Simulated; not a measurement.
(AlP)17/(GaAs)1 zinc blende (111) superlattice on GaAs

A (111) superlattice of 17 double layers of AlP and 1 of GaAs (both in the zinc blende type), in-plane lattice that of GaAs; the cell holds Al17P17Ga1As1.

All values below come from PBE (plane waves to 420 eV, PAW). Spin–orbit coupling is left out; PBE gaps are too small against experiment. Its k-point mesh 9×9×1, Fermi–Dirac width 0.01 eV.

- period = 56.24 Å
- in-plane lattice vector = 4.063 Å
- strain of bulk AlP held on this lattice, in plane and along the normal = +4.32 %, then -2.06 %
- PBE gap of the superlattice over the mesh and listed points off it = 1.28 eV

```xyz
36
Lattice="4.0631 0.0000 0.0000 -2.0315 3.5187 0.0000 0.0000 0.0000 56.2354" Properties=species:S:1:pos:R:3 pbc="T T T"
Al     0.0000     0.0000    -0.0441
P      0.0000     0.0000     2.3453
Al     0.0000     2.3458     3.0734
P      0.0000     2.3458     5.4611
Al     2.0315     1.1729     6.1852
P      2.0315     1.1729     8.5724
Al     0.0000     0.0000     9.2967
P      0.0000     0.0000    11.6842
Al     0.0000     2.3458    12.4093
P      0.0000     2.3458    14.7969
Al     2.0315     1.1729    15.5225
P      2.0315     1.1729    17.9102
Al     0.0000     0.0000    18.6360
P      0.0000     0.0000    21.0237
Al     0.0000     2.3458    21.7496
P      0.0000     2.3458    24.1373
Al     2.0315     1.1729    24.8633
P      2.0315     1.1729    27.2510
Al     0.0000     0.0000    27.9769
P      0.0000     0.0000    30.3645
Al     0.0000     2.3458    31.0904
P      0.0000     2.3458    33.4779
Al     2.0315     1.1729    34.2037
P      2.0315     1.1729    36.5913
Al     0.0000     0.0000    37.3171
P      0.0000     0.0000    39.7046
Al     0.0000     2.3458    40.4305
P      0.0000     2.3458    42.8180
Al     2.0315     1.1729    43.5444
P      2.0315     1.1729    45.9319
Al     0.0000     0.0000    46.6583
P      0.0000     0.0000    49.0461
Al     0.0000     2.3458    49.7645
P      0.0000     2.3458    52.1459
Ga     2.0315     1.1729    52.8861
As     2.0315     1.1729    55.3726
```
